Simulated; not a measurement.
Consider the following.

```yaml
crystal:
  lattice:
    - [0.00000, 2.10706, 2.10706]
    - [2.10706, 0.00000, 2.10706]
    - [2.10706, 2.10706, 0.00000]
  atoms:
    - { symbol: O, position: [0.00000, 0.00000, 0.00000] }
    - { symbol: Mg, position: [0.50000, 0.50000, 0.50000] }
```

No spin polarisation.

0.374 holes added to each cell, a density of 2.0×10^22 cm⁻³, with a uniform compensating background at fixed cell and a 300 K Fermi–Dirac width.

Method: PBEsol, scalar-relativistic without spin-orbit coupling. Γ-centred 31×31×31 mesh, Fermi–Dirac width 0.0259 eV.

**Question.** Predict the gap character and Fermi level from band edge.

**Answer.** The gap character is direct at Γ. The Fermi level relative to the doped band's edge (positive inside the band; to 0.05 eV) is +0.40 eV.

Charged cell with a jellium background: band edges are those of the host's band count, and energies are not comparable with the neutral cell. Gaps are Kohn–Sham eigenvalue differences; semilocal functionals usually give less than the measured gap. No symmetry-breaking start was tried, so stability is untested.
